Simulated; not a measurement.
A computed series for SiO2: element substitutions

Consider SiO2 (space group P3_221, No. 154; a = 5.0222 Å, c = 5.5098 Å).

Each row replaces one element on all its sites; cell and atoms are relaxed.

Computed with an electronic-structure code, PBE, PAW, cutoff 420 eV, spin-orbit coupling left out.

Candidates:
(a) O → Se
(b) Si → Ir
(c) Si → Te

Before the change:

| Item | Result |
|---|---|
| Band gap | 5.68 eV |

Task: Order them by band gap, highest first.

Result: (a) O → Se (1.67 eV), (c) Si → Te (1.54 eV), (b) Si → Ir (zero)

With Te present, leaving out spin-orbit coupling can shift gaps and masses markedly. A substituted structure can be a hypothetical phase: it was relaxed in the symmetry of its start and not tested for stability. No Hubbard U is applied, and the spin state is the run's own (IrO2 without spin polarisation). Real IrO2 is a metal with the rutile structure; the quartz-like form here is hypothetical. So are the quartz-like SiSe2 and TeO2: the real compounds crystallise in other structures (SiSe2 in chains of edge-sharing tetrahedra, TeO2 as paratellurite), and their gaps can differ from those here. IrO2 changed shape or symmetry markedly on relaxing and may have left the parent's structure type.
